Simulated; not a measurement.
A run: KNbO3 with a change (pressure −1 GPa); the program, PBE, PAW, cutoff 420 eV, no spin-orbit coupling.

Input:

Input:
```yaml
crystal:
  lattice:
    - [3.9926777438, 0, 0]
    - [0, 3.9926777438, 0]
    - [0, 0, 4.222740258]
  atoms:
    - { symbol: Nb, position: [0.5, 0.5, 0.4586125816] }
    - { symbol: K, position: [0, 0, 0.9409626164] }
    - { symbol: O, position: [0.5, 0.5, 0.8928477652] }
    - { symbol: O, position: [0.5, 0, 0.4067885184] }
    - { symbol: O, position: [0, 0.5, 0.4067885184] }
basis: { ecutwfc: 420, ecutrho_ratio: 4, xc_grid: 2, fft_grid_basis: typed }
kpoints: { mp_grid: { grid: [8, 8, 8] } }
hamiltonian:
  xc: pbe
  dispersion: none
  pseudopotentials: { kind: paw }
scf: { occupations: { method: fermi_dirac, width: 0.05 } }
relax: { f_tol: 0.01, max_steps: 60, cell: { stress_tol: 0.02, p_target: -1.0 } }
output: { forces: true, stress: true }
checkpoint: { write: state.ck, write_every: 1000 }
```

Output (explanatory and most iteration lines left out):

```
Relaxation: its limit of steps is 60 (relax.max_steps)
Pseudopotential: Nb, paw, valence charge 13
Pseudopotential: K, paw, valence charge 9
Pseudopotential: O, paw, valence charge 6
Crystal: 5 atoms, lattice volume = 67.317 Å³
Basis set: ecut = 420 eV, 1303 PW (Γ), exchange–correlation on 54×54×60 points (8 copies of the dense FFT grid, shifted against one another)
Bands: 25, of which v1, the nominal top of the filled ones, is band 20 counted from 1 (19 counted from 0)
Symmetry: 8 space group operations
Space group: P4mm (ITA 99), of the structure as read, at distance tolerance 4.1e-5 Å
k-points: 75 of 512 (time reversal used)
Functional: x = pbe(κ = 0.804, μ = 0.2195149727645171), c = pbe(β = 0.06672455060314922)
SCF iter   1: F=—  HF=-7797.585723 eV  |F-HF|=—  |Δ(HF+E_count)|=         —  Δρ=1.69e-3  dr2=1.34e-3  ethr=1.77e-3  ⟨swp⟩=6.1  Hψ=9195  notcnv=0
SCF iter   2: F=—  HF=-7797.586309 eV  |F-HF|=—  |Δ(HF+E_count)|=   5.86e-4  Δρ=8.61e-4  dr2=2.94e-4  ethr=3.35e-6  ⟨swp⟩=2.1  Hψ=3290  notcnv=0
SCF 1 converged in 7 iterations: F = -7797.586893 eV  dr2 = 1.09e-8
relax step   1: F+E_penalty+E_count = -7797.58689308 eV  Δ(F+E_penalty+E_count) = +0.000e0 eV  max|allowed force component| = 2.320e-3 eV/Å  Δτ_max = 0.0000 Å  P = +0.004 GPa  Ω = 67.317 Å³  (7 SCF iters, dr2 threshold 1.00e-7 eV, accepted)
[... steps on the carried basis left out ...]
relax step  21: F+E_penalty+E_count = -7797.57990418 eV  Δ(F+E_penalty+E_count) = -1.588e-4 eV  max|allowed force component| = 7.090e-5 eV/Å  Δτ_max = 0.0000 Å  P = -0.998 GPa  Ω = 69.168 Å³  stress off target by 9.55e-3 GPa  SCF on the basis re-selected at this cell (its energy is not comparable with the rows above)  (7 SCF iters)
SCF converged after 7 iterations
Free energy (F): -7797.579904 eV
Internal energy: -7797.579904 eV  (E = F + TS)
E sigma→0 (E₀):  -7797.579904 eV
Fermi energy:    8.434149 eV
--- Forces (eV/Å), atoms counted from 1 ---
  atom   1  Nb    -0.00000000     0.00000000     0.00005145
  atom   2  K     -0.00000000    -0.00000000     0.00007147
  atom   3  O     -0.00000000    -0.00000000    -0.00007007
  atom   4  O     -0.00000000    -0.00000000    -0.00002498
  atom   5  O      0.00000000     0.00000000    -0.00002498
--- Stress (GPa, compression-positive) ---
       -1.002433       0.000000       0.000000
        0.000000      -1.002433      -0.000000
        0.000000      -0.000000      -0.990454
  P = ⅓ Tr σ = -0.9984 GPa (-9.984 kbar)
--- Relaxed structure (16 steps of the walk, 14 accepted, 5 SCFs on fresh bases) ---
  cell:  # Å, volume = 69.1681 Å³
    - [3.982790315969011, 9.451493791440336e-35, 2.1927465596141578e-32]
    - [9.451493791440336e-35, 3.982790315969011, 0.0]
    - [2.319095045236769e-32, 0.0, 4.360443962678425]
  atoms:
    - { symbol: Nb, position: [0.5, 0.5, 0.4653861936549637] }
    - { symbol: K, position: [-5.649705766678437e-34, 1.6472184286297693e-83, 0.9493391847845227] }
    - { symbol: O, position: [0.5, 0.5, 0.8818721363110281] }
    - { symbol: O, position: [0.5, 1.3363823550460978e-51, 0.4047012426247429] }
    - { symbol: O, position: [-1.1377795924997015e-33, 0.5, 0.4047012426247429] }
```

Load acts through the strain it causes; cell and atoms are relaxed under it. No phonon test of stability was made. The cell was made from KNbO3 (space group P4mm, No. 99) by this change: pressure −1 GPa. This is not the structure that KNbO3 has at room temperature and ambient pressure.
